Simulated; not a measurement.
**How far PBE and PBEsol part for ZnSnP2, uniaxial strain ε_zz = −0.45 %**

Start from ZnSnP$_{2}$ in the chalcopyrite structure (space group I-42d, No. 122; a = 5.702 Å, c = 11.436 Å). Axes: x, y, z lie along a, b, c of the conventional cell.

(Cell as relaxed with PBE.)

Levels (PAW): PBE (420 eV, no SOC); PBEsol (420 eV, no SOC).

Each level relaxes its own structure.

```
base                      PBE    PBEsol
-------------------  --------  --------
volume per atom      23.24 Å³  22.28 Å³
lattice parameter a   5.702 Å   5.622 Å
band gap              0.68 eV   0.80 eV
```

Modification: the cell is compressed by 0.45 % along z with no lateral relaxation, atoms relaxed at fixed cell.

| quantity | PBE | PBEsol |
|---|---|---|
| electron mass | 0.061 mₑ (at Γ) | [?] |
| stress (xx, yy, zz, yz, xz, xy; compression positive) | (0.22, 0.22, 0.46, 0.00, 0.00, 0.00) GPa | [?] |
| band gap | 0.69 eV | [?] |

Given the PBE results, estimate those of PBEsol.


- electron mass, PBEsol: 0.071 mₑ along z, 0.068 mₑ across (at Γ)
- stress (xx, yy, zz, yz, xz, xy; compression positive), PBEsol: (0.25, 0.25, 0.50, 0.00, 0.00, 0.00) GPa
- band gap, PBEsol: 0.82 eV

PBE's band gap lies 0.13 eV below PBEsol's. Neither level is exact; PBEsol is the comparison here, not a measurement.

Masses are band curvatures over ±0.01 Å⁻¹ around the edge. Whether these cells are dynamically stable was not tested.
